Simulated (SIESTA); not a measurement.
Worked example: self-consistent single point of a (100) slab of CoSi (cut from a parent of space group no. 198; 16 atoms in the cell) in SIESTA.

Method: GGA revPBE, numerical atomic orbitals DZP, PseudoDojo PBE standard norm-conserving potentials (rewritten from UPF to PSML) (SIESTA 5.4.2).

```yaml
crystal:
  lattice:
    - [4.28275, 0.00000, 0.00000]
    - [0.00000, 4.28275, 0.00000]
    - [0.00000, 0.00000, 21.48730]
  atoms:
    - { symbol: Co, position: [0.64590, 0.35410, 0.47024] }
    - { symbol: Co, position: [0.35410, 0.85410, 0.42777] }
    - { symbol: Co, position: [0.85410, 0.64590, 0.36824] }
    - { symbol: Co, position: [0.14590, 0.14590, 0.32577] }
    - { symbol: Co, position: [0.64590, 0.35410, 0.67423] }
    - { symbol: Co, position: [0.35410, 0.85410, 0.63175] }
    - { symbol: Co, position: [0.85410, 0.64590, 0.57223] }
    - { symbol: Co, position: [0.14590, 0.14590, 0.52976] }
    - { symbol: Si, position: [0.34346, 0.65654, 0.32795] }
    - { symbol: Si, position: [0.65654, 0.15654, 0.36608] }
    - { symbol: Si, position: [0.15654, 0.34346, 0.42994] }
    - { symbol: Si, position: [0.84346, 0.84346, 0.46807] }
    - { symbol: Si, position: [0.34346, 0.65654, 0.53193] }
    - { symbol: Si, position: [0.65654, 0.15654, 0.57006] }
    - { symbol: Si, position: [0.15654, 0.34346, 0.63393] }
    - { symbol: Si, position: [0.84346, 0.84346, 0.67205] }
```

Reference input (self-consistent single point, DFT, GGA revPBE, numerical atomic orbitals DZP, PseudoDojo PBE standard norm-conserving potentials (rewritten from UPF to PSML)): XC.functional = GGA; XC.authors = revPBE; potentials = PseudoDojo PBE standard; PAO.BasisSize = DZP; PAO.EnergyShift = 0.01 Ry; MeshCutoff = 400 Ry; kgrid.MonkhorstPack = 8 8 1; OccupationFunction = MP; OccupationMPOrder = 0; ElectronicTemperature = 1578.21 K; MaxSCFIterations = 150; SCF.Mixer.Method = Broyden. This run's input differs from it in these lines:

```diff
@@ -54,3 +54,3 @@
 SCF.Mixer.History            6
-SCF.DM.Tolerance             1.0E-05
+SCF.DM.Tolerance             1.0E-07
 Diag.ParallelOverK           true
```

The program printed (abridged):

```
        iscf     Eharris(eV)        E_KS(eV)     FreeEng(eV)     dDmax    Ef(eV) dHmax(eV)
   scf:    1   -33816.902526   -34126.825802   -34126.986823  1.357417 -2.473011 38.053251
   scf:    2   -34107.890211   -34181.789444   -34181.858482  0.411765 -4.240076 25.852095
   scf:    3   -34168.726993   -34221.647716   -34221.749587  0.437577 -4.187546 17.631131
   scf:    4   -34222.575196   -34233.650738   -34233.710168  0.192256 -4.474030  6.742466
   scf:    5   -34237.339830   -34236.189187   -34236.253832  0.048777 -4.387836  3.364036
   [... 141 lines left out ...]
   scf:  147   -34237.105036   -34237.105036   -34237.178839  0.000012 -4.221046  0.000908
   scf:  148   -34237.105034   -34237.105035   -34237.178839  0.000009 -4.221043  0.000420
   scf:  149   -34237.105036   -34237.105035   -34237.178839  0.000007 -4.221046  0.000474
   scf:  150   -34237.105034   -34237.105035   -34237.178839  0.000011 -4.221043  0.000841
SCF_NOT_CONV: SCF did not converge in maximum number of steps (required).
SCF_NOT_CONV: SCF did not converge in maximum number of steps (required).
Geom step, scf iteration, dDmax, dHmax:    0   150      0.000011     0.000062
Geom step, scf iteration, dDmax, dHmax:    0   150      0.000011     0.000062

ABNORMAL_TERMINATION
ABNORMAL_TERMINATION
Stopping Program from Node:    0
Stopping Program from Node:    0
```

The run ended unconverged after 150 iterations. 

The starting cell comes from a database of computed structures (which also holds hypothetical and non-ambient phases and stackings), without a prior relaxation at this level. The slab is cut from that crystal, and its faces are unrelaxed. Its lattice was rescaled in the plane by a random factor within 2.5 % of one. Values carry the incompleteness of an atom-centred basis.

Cost on one core of a shared machine: roughly 10 min.
